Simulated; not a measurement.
Take BaTiO$_{3}$ (space group P4mm, No. 99; a = 3.9851 Å, c = 4.2043 Å) as the base. Axes: x, y, z lie along a, b, c of the conventional cell.

The values are results of PBE (PAW, no spin-orbit coupling), earlier PAW set, not measurements.

It is then changed as follows: the cell is stretched by 4.80 % along y with no lateral relaxation, atoms relaxed at fixed cell.

**Question.** Predict the stress tensor and what it implies for the stiffness.

**Answer.** Stress of the strained cell less that of the base (GPa, compression positive):
```
  -4.41    0.00    0.00
   0.00   -9.86    0.00
   0.00    0.00   -2.97
```

Then −Δσ_ii/ε with ε = 0.0480 gives secant stiffness values (nonlinear terms included at this strain): C22 ≈ 205 GPa, C12 ≈ 92 GPa and C23 ≈ 62 GPa.

As a check, the harmonic strain energy −½ V₀ Δσ:ε is 20 meV/atom; the computed energy rise is 21 meV/atom.

Whether these cells are dynamically stable was not tested. The final runs are not spin-polarised.
